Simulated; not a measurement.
Structures of equal composition on the (000-1) surface of wurtzite AlN (N plane on top): 2x2 Mg adatom at H3; 2x2 Mg adatom at T4. The slabs share one bottom face, and each structure is named by its start. These are constructed structures in small cells; real faces may alloy, dewet or reconstruct in larger ones, and not all known structures of the face are among them. Slabs of about 13 Å, Fermi-Dirac smearing of 0.025 eV. Bottom of the slabs: H caps. Relaxed from the named starts with such symmetry as they have, on meshes of like density; energies extrapolated to zero smearing; spin only where a row says so; no spin-orbit coupling, no U. Brackets mark spin-polarised runs, whose order is one that fits the cell; their moments are per 2x2 cell. Where a second, spin-polarised start was run, the lower counts.

Calculation: r2SCAN, at the PBE geometry (plane waves to 500 eV, PAW).

Question: Put the candidates in order of energy per 1x1 cell, lowest first, for r2SCAN, at the PBE geometry.

Answer: 2x2 Mg adatom at H3 (0.000 eV [spin, 1.0 μB a cell], no gap on the mesh), 2x2 Mg adatom at T4 (0.276 eV [spin, 1.0 μB a cell], no gap on the mesh)
